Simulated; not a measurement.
Start from BeSe in the zinc blende structure (space group F-43m, No. 216; a = 5.1289 Å).

One thing is altered: cell and atoms relaxed at a pressure of 7.5 GPa.

Levels (PAW): PBEsol (420 eV, no spin-orbit coupling); r2SCAN (500 eV, scalar-relativistic without spin-orbit coupling); HSE06 (420 eV, spin-orbit coupling left out).

One geometry, relaxed with PBEsol, under each level:

Notes on the quantities. hole mass: degenerate bands, along [100].

```csv
level,band gap,lowest conduction level above the VBM at special points,electron mass,hole mass,pressure
PBEsol,2.28 eV,X 2.28 eV; U 3.54 eV; K 3.54 eV; L 4.58 eV,"0.81 mₑ along k, 0.25 mₑ across (at X)","0.24, 0.42, 0.42 mₑ (at Γ)",7.51 GPa
r2SCAN,…,…,…,…,…
HSE06,3.25 eV,X 3.25 eV; U 4.54 eV; K 4.54 eV; Γ 6.05 eV,–,–,–
```

Give the withheld r2SCAN results.


- r2SCAN, band gap: 2.89 eV
- r2SCAN, lowest conduction level above the VBM at special points: X 2.89 eV; U 4.15 eV; K 4.15 eV; L 5.28 eV
- r2SCAN, electron mass: 0.80 mₑ along k, 0.25 mₑ across (at X)
- r2SCAN, hole mass: 0.26, 0.42, 0.42 mₑ (at Γ)
- r2SCAN, pressure: 9.67 GPa

Single points use the geometry relaxed with PBEsol. Their cutoffs differ, which shifts pressures a little. The hybrid gap comes from the SCF mesh plus the semilocal run's edge points and a few special points and is an upper bound. Load acts through the strain it causes; cell and atoms are relaxed under it. Effective masses come from finite differences of ±0.01 Å⁻¹. Along k means along the line from Γ to the band edge. Whether these cells are dynamically stable was not tested. No other phases were tried under pressure.
